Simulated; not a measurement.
Adsorption energy and surface dipole of H on the 1x1 (111) surface of fcc Al, one in a 1x1 cell, started at the site 'bridge Al-Al (span 2.9 Å)', worked from the runs' numbers; total energies count from the potentials' own zero.

Method: PBE (plane waves to 420 eV, PAW).

Model: 5-atom slab, 7.0 Å thick at the start under the adsorbate (thin: gaps and levels are the slab's own), 12x12x1 mesh, Fermi-Dirac 0.1 eV, dipole correction, 2 atoms held, the rest relaxed; start symmetry kept, larger cells not searched; no spin, no spin-orbit, no U, no dispersion correction. At the end it is bonded to 3 Al. In PBE it is, or lies within 0.03 eV of, the lowest of the starts that converged.

```json
[
 {"quantity": "slab with the adsorbate", "value": "-2164.799 eV"},
 {"quantity": "clean slab, same cell and mesh", "value": "-2149.255 eV"},
 {"quantity": "reference, ½ H2(g)", "value": "-15.872 eV"},
 {"quantity": "area of the cell", "value": "7.07 Å²"},
 {"quantity": "change of the step from the bottom to the top vacuum level", "value": "-0.317 eV"}
]
```

Problem. What is the adsorption energy against this reference?

Solution. E(slab + adsorbate) − E(slab) − E(reference) = 0.33 eV, so in this state the adsorbate is less stable than in the reference, at a coverage of 14.14 a nm².
